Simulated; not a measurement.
# Rh, response to strain

Take Rh in the fcc (Cu type) structure (space group Fm-3m, No. 225; a = 3.755 Å; relaxed with 0.1 eV smearing) as the base. Axes: x, y, z lie along the cube axes.

Strains are applied to the cell and any free atomic positions relax; under biaxial strain the out-of-plane vector relaxes too.

Computed with LDA (PAW, no spin-orbit coupling).

Candidates:
(a) biaxial strain +1.00 %, plane normal [001], relaxed out of plane
(b) biaxial strain +2.50 %, plane normal [001], relaxed out of plane
(c) biaxial strain +3.00 %, plane normal [001], relaxed out of plane
(d) biaxial strain +1.50 %, plane normal [001], relaxed out of plane

Task: Order them by out-of-plane strain, highest first.

Result: (a) biaxial strain +1.00 %, plane normal [001], relaxed out of plane (-0.90 %), (d) biaxial strain +1.50 %, plane normal [001], relaxed out of plane (-1.34 %), (b) biaxial strain +2.50 %, plane normal [001], relaxed out of plane (-2.24 %), (c) biaxial strain +3.00 %, plane normal [001], relaxed out of plane (-2.68 %)

Stability against distortions was not tested. All final runs are without spin polarisation. Bulk fcc Rh is non-magnetic; magnetic order under strain was not tested.
